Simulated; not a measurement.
The parent structure is InAs in the zinc blende structure (space group F-43m, No. 216; a = 6.187 Å). Axes: x, y, z lie along the cube axes.

Calculations: PBE, PAW, 420 eV (no spin-orbit coupling), earlier PAW set.

For the base:

```
Property  Result
--------  ------
Band gap    zero
```

It is then changed as follows: a free-standing slab of 3 layers (6 atoms, 2 a layer) is cut normal to [110], with 15 Å of vacuum and the in-plane cell held at bulk.

**Question.** What does the calculation give for the excess energy per area of both faces, valence-band top at Γ and band gap after the change?

**Answer.** The excess energy per area of both faces (slab less bulk energy over the cell's area: twice a surface energy) amounts to 0.96 J/m² (uncertain by up to 0.04 J/m²); the valence-band top at Γ (three highest levels, from the VBM) comes out as 0.00, -0.62, -0.71 eV; the band gap changes from zero to 0.55 eV.

The excess energy carries the mismatch between the slab's and the bulk's meshes. No phonon test of stability was made. The final runs are not spin-polarised. The zero or small gap of InAs can change with the level of theory.
